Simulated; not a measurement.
# (AgCl)4/(AgBr)12 rock salt (110) superlattice on AgBr

A (110) superlattice of 4 layers of AgCl and 12 of AgBr (both in the rock salt type), in-plane lattice that of AgBr; the cell holds Ag16Cl4Br12.

Level of theory: PBE (plane waves to 420 eV, PAW). Spin–orbit coupling is left out; PBE gaps are too small against experiment. Its k-point mesh 6×4×1, Fermi–Dirac width 0.01 eV.

| Property | Value |
|---|---|
| period | 32.29 Å |
| in-plane lattice vector | 4.130 Å |
| strain of bulk AgCl held on this lattice, in plane and along the normal | +4.07 %, then -5.43 % |
| PBE gap of the superlattice over the mesh and listed points off it | 0.69 eV |
| band offsets | not given, since the middle of a layer isn't like its bulk (the averaged potential bends, or planes rumple or pair) |

```
CELL_PARAMETERS angstrom
      4.12950     0.00000     0.00000
      0.00000     5.84000     0.00000
      0.00000     0.00000    32.28909
ATOMIC_POSITIONS crystal
  Ag 0.00000 0.00000 0.00273
  Cl 0.00000 0.50000 0.00121
  Ag 0.50000 0.50000 0.05900
  Cl 0.50000 0.00000 0.06054
  Ag 0.00000 0.00000 0.11892
  Cl 0.00000 0.50000 0.11739
  Ag 0.50000 0.50000 0.17519
  Cl 0.50000 0.00000 0.17671
  Ag 0.00000 0.00000 0.23667
  Br 0.00000 0.50000 0.23738
  Ag 0.50000 0.50000 0.30154
  Br 0.50000 0.00000 0.30080
  Ag 0.00000 0.00000 0.36482
  Br 0.00000 0.50000 0.36527
  Ag 0.50000 0.50000 0.42921
  Br 0.50000 0.00000 0.42891
  Ag 0.00000 0.00000 0.49291
  Br 0.00000 0.50000 0.49311
  Ag 0.50000 0.50000 0.55707
  Br 0.50000 0.00000 0.55690
  Ag 0.00000 0.00000 0.62086
  Br 0.00000 0.50000 0.62103
  Ag 0.50000 0.50000 0.68502
  Br 0.50000 0.00000 0.68481
  Ag 0.00000 0.00000 0.74872
  Br 0.00000 0.50000 0.74901
  Ag 0.50000 0.50000 0.81310
  Br 0.50000 0.00000 0.81265
  Ag 0.00000 0.00000 0.87638
  Br 0.00000 0.50000 0.87713
  Ag 0.50000 0.50000 0.94126
  Br 0.50000 0.00000 0.94054
```
